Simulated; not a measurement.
PbI2 on PbI2 (PbI2 octahedral (1T); facing atoms over hollows or bridges), space group P3m1.

The geometry comes from a PBE+D3(BJ) relaxation.

```
CELL_PARAMETERS angstrom
      4.55003     0.00000     0.00000
     -2.27502     3.94044     0.00000
      0.00000     0.00000    28.58000
ATOMIC_POSITIONS crystal
  I  0.66667 0.33333 0.31025
  Pb 0.00000 0.00000 0.37687
  I  0.33333 0.66667 0.44322
  I  0.66667 0.33333 0.55677
  Pb 0.33333 0.66667 0.62314
  I  0.00000 0.00000 0.68975
```

Level of theory: PBE+D3(BJ) with spin-orbit coupling (plane waves to 420 eV, PAW).  Its k-point mesh 9×9×1, Fermi–Dirac width 0.01 eV. A dipole correction is on.

Problem. List the levels next to the gap at Γ of this cell's own (folded) zone, from the top of the valence band (the table ends after a fixed count of bands, which can cut a degenerate set).

Solution. 
```
band  E − E_v (eV)
----  ------------
v8          -0.526
v7          -0.526
v6          -0.500
v5          -0.500
v4          -0.424
v3          -0.424
v2           0.000
v1           0.000
c1           1.646
c2           1.646
c3           1.730
c4           1.730
c5           3.111
c6           3.111
c7           3.190
c8           3.190
```
